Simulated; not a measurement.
Worked sum: formation energy of BN (Pm-3n) from the elements

Subject: the formation energy of BN (Pm-3n) from the elements. Reaction: B (R-3m) + 1/2 N2 (gas) → BN (Pm-3n). Negative: the products are lower in energy. The value is per atom of the solid.

BN (Pm-3n), 12 atoms in the cell; this is a structure built by hand that this text hasn't matched to a measured one. Conventional cell: a = 4.440 Å, b = 4.440 Å, c = 4.440 Å, α = 90.00°, β = 90.00°, γ = 90.00°.

Method: PAW, neutral cells at 0 K with nuclei at rest, on structures from PBE. The program runs with its default PAW set. A dispersion term (D3(BJ), or D4 for r2SCAN) was computed beside these levels and is taken off wherever the name lacks it.

Total energies of the cells in eV, at zero smearing width. They compare only within one column; the weights balance every element.

| cell | atoms | weight | PBE |
|---|---|---|---|
| BN (Pm-3n) | 12 | +2 | -3250.56710 |
| B (R-3m) | 12 | −1 | -1870.97243 |
| N2 (gas) | 2 | −6 | -768.02626 |

PBE: 2 × (-3250.56710) − (-1870.97243) − 6 × (-768.02626) = -22.004 eV; dividing by 24 atoms gives -0.92 eV/atom.

What follows from the PBE value: A formula unit of BN has 2 atoms, so it forms with -0.9168 × 2 = -1.834 eV, or -177.0 kJ/mol at 96.485 kJ/mol per eV.
